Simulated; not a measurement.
Functionals compared on H on the 1x1 (101) surface of tetragonal ZrO2 (a metastable polymorph) (cut with top plane O), one in a 2x1 cell, started at the site 'top O', in the program (plane waves, PAW). The structure was relaxed with PBE; the other rows are single points on it, each with its references at the same level. Cutoff 420 eV (500 eV for r2SCAN). The points keep PBE's geometry, so the relaxation of a polaron and the settling of charge on one site are left out.

Host crystal: tetragonal ZrO2, with a band gap (PBE, scalar-relativistic without spin-orbit coupling).

Slab: 37 atoms, 7.6 Å thick at the start under the adsorbate (thin: gaps and levels are the slab's own); k 3x3x1, smearing 0.01 eV, dipole-corrected; 16 atoms held, the rest relaxed; start symmetry kept, larger cells not searched; spin-polarised, ending with about 1.0 μB a cell; orders that need a larger cell were not tried, no spin-orbit, no U, no dispersion correction. It is one chosen start, not shown to be the lowest state of the adsorbate. These notes are the PBE run's. r2SCAN: The program's check for a lower electronic state was not made. Adsorption energies are against ½ H2(g). A negative adsorption energy means that the adsorbate is more stable on the surface than in its reference.

| functional | adsorption energy (eV) | magnetic moment of the cell (μB) |
|---|---|---|
| PBE | 0.94 | 1.00 |
| RPBE | 1.04 | 1.00 |
| r2SCAN | … | 1.00 |

Q: What belongs in the gaps?

A: 
- r2SCAN, adsorption energy (eV): 1.05

The program is a first-principles code.
